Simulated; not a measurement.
Base system: Ag₃SI in the anti-perovskite structure (space group Pm-3m, No. 221; a = 4.869 Å).

One thing is altered: cell and atoms relaxed at a pressure of 5 GPa.

Levels (PAW): PBEsol (420 eV, without spin-orbit coupling); PBEsol+SOC (420 eV, spin-orbit coupling included).

The geometry is relaxed with PBEsol.

| Quantity | Value |
|---|---|
| PBEsol lowest conduction level above the VBM at special points | M 0.76 eV; Γ 0.92 eV; X 2.50 eV; R 4.92 eV |
| PBEsol pressure | 50.0 kbar |
| PBEsol width of the top valence band | 1.98 eV |

With PBEsol+SOC at the same geometry, the lowest conduction level above the VBM at special points goes from M 0.76 eV; Γ 0.92 eV; X 2.50 eV; R 4.92 eV to M 0.56 eV; Γ 0.74 eV; X 2.31 eV; R 4.41 eV; the pressure hardly moves (50.0 kbar against 49.8 kbar); the width of the top valence band falls by 0.08 eV, from 1.98 eV to 1.90 eV.

Single points use the geometry relaxed with PBEsol. Differences between runs with and without spin-orbit coupling are approximate. Spin-orbit coupling, missing from the scalar runs, can matter with I. The levels and masses belong to the bands next to the band gap. Load acts through the strain it causes; cell and atoms are relaxed under it. Stability against distortions was not tested. No other phases were tried under pressure.
